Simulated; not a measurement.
**WC, alloy series**

Take WC (space group P-6m2, No. 187; a = 2.8985 Å, c = 2.8277 Å) as the base.

The other end (x = 1) is WGe (space group P-6m2, No. 187; a hypothetical phase, not in the database extracts checked): 15.61 Å³/atom, gap zero; this end may not be an ambient phase.

Ge replaces a fraction x of C; each row is one arrangement (x, atoms in the cell, starting space group or random), fully relaxed. The Cmc2_1 cell left the WC-type structure on relaxing: it ended in Cmcm, with only four W atoms around each C.

The values are results of PBEsol (PAW; 420 eV plane waves; scalar-relativistic without spin-orbit coupling), not measurements.

Notes on the quantities. deviation of the volume from the linear: Vegard-type) interpolation; mixing energy: to 0.01 eV only: unlike meshes or grids; against an end that may be hypothetical.

```json
[
 {"variant": "base", "deviation of the volume from the linear": "–", "mixing energy": "–", "shortest interatomic distance": "2.191 Å"},
 {"variant": "x(Ge) = 0.333, 6 atoms, R32", "deviation of the volume from the linear": "+1.8 %", "mixing energy": "+0.48 eV/atom", "shortest interatomic distance": "2.243 Å"},
 {"variant": "x(Ge) = 0.333, 6 atoms, P-6m2", "deviation of the volume from the linear": "-1.1 %", "mixing energy": "+0.11 eV/atom", "shortest interatomic distance": "2.199 Å"},
 {"variant": "x(Ge) = 0.5, 8 atoms, Pmc2_1", "deviation of the volume from the linear": "?", "mixing energy": "+0.20 eV/atom", "shortest interatomic distance": "?"},
 {"variant": "x(Ge) = 0.5, 8 atoms, Cmc2_1", "deviation of the volume from the linear": "+5.2 %", "mixing energy": "+0.39 eV/atom", "shortest interatomic distance": "2.035 Å"},
 {"variant": "x(Ge) = 0.667, 6 atoms, P-62m", "deviation of the volume from the linear": "+2.2 %", "mixing energy": "+0.20 eV/atom", "shortest interatomic distance": "2.235 Å"},
 {"variant": "x(Ge) = 0.75, 8 atoms, P-6m2", "deviation of the volume from the linear": "+3.0 %", "mixing energy": "+0.20 eV/atom", "shortest interatomic distance": "2.237 Å"},
 {"variant": "x(Ge) = 0.75, 8 atoms, Imm2", "deviation of the volume from the linear": "+1.8 %", "mixing energy": "+0.18 eV/atom", "shortest interatomic distance": "2.211 Å"}
]
```

### Question
Estimate the withheld entries. The arrangement matters as much as x here, so the other rows allow only a rough guess; the answer gives the computed values.

### Answer

- x(Ge) = 0.5, 8 atoms, Pmc2_1, deviation of the volume from the linear: +1.9 %
- x(Ge) = 0.5, 8 atoms, Pmc2_1, shortest interatomic distance: 2.186 Å

Each cell is one ordered arrangement of few atoms, which overstates ordering effects compared with a random alloy. Whether these cells are dynamically stable was not tested. All final runs are without spin polarisation.
